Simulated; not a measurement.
Phonon-limited electron mobility of Si (Fd-3m) in cm²/(V·s), PBEsol, finite-displacement electron-phonon coupling, linearised Boltzmann equation. Condition of this run: carrier concentrations 1e17 to 1e20 per cm^3 at 300 and 400 K. Geometry: relaxed with this functional, without spin-orbit coupling.

| Condition | μ |
|---|---|
| 300 K, 1e17 cm⁻³ | 1470 |
| 300 K, 1e18 cm⁻³ | ___ |
| 300 K, 1e19 cm⁻³ | 1340 |
| 300 K, 1e20 cm⁻³ | 753 |
| 400 K, 1e17 cm⁻³ | 760 |
| 400 K, 1e18 cm⁻³ | 755 |
| 400 K, 1e19 cm⁻³ | ___ |
| 400 K, 1e20 cm⁻³ | 453 |

### Question
Complete the blanks.

### Answer

- 300 K, 1e18 cm⁻³, μ: 1460
- 400 K, 1e19 cm⁻³, μ: 711

Scattering by harmonic phonons alone: no impurities, screening or carrier-carrier scattering, bands fixed at 0 K. From a coarser fine mesh the values given move by up to 1 %. The mesh was bound by memory.
